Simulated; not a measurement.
# Hf: response to strain

Consider Hf in the hcp (Mg type) structure (space group P6_3/mmc, No. 194; relaxed with 0.1 eV smearing).

```xyz
2
Lattice="3.1581 0.0000 0.0000 -1.5791 2.7350 0.0000 0.0000 0.0000 5.0045" Properties=species:S:1:pos:R:3 pbc="T T T"
Hf     1.5791     0.9117     3.7534
Hf     0.0000     1.8233     1.2511
```

Strains are applied to the cell and any free atomic positions relax.

Method: PBEsol/PAW, no spin-orbit coupling.

Candidates:
(a) isotropic strain +1.50 %
(b) isotropic strain −2.50 %
(c) isotropic strain −0.50 %

Notes on the quantities. energy relative to the base: free energy F.

Question: Order them by energy relative to the base, lowest first.

Answer: (c) isotropic strain −0.50 % (+1.7 meV/atom), (a) isotropic strain +1.50 % (+15 meV/atom), (b) isotropic strain −2.50 % (+46 meV/atom)

Whether these cells are dynamically stable was not tested. The final runs are not spin-polarised.
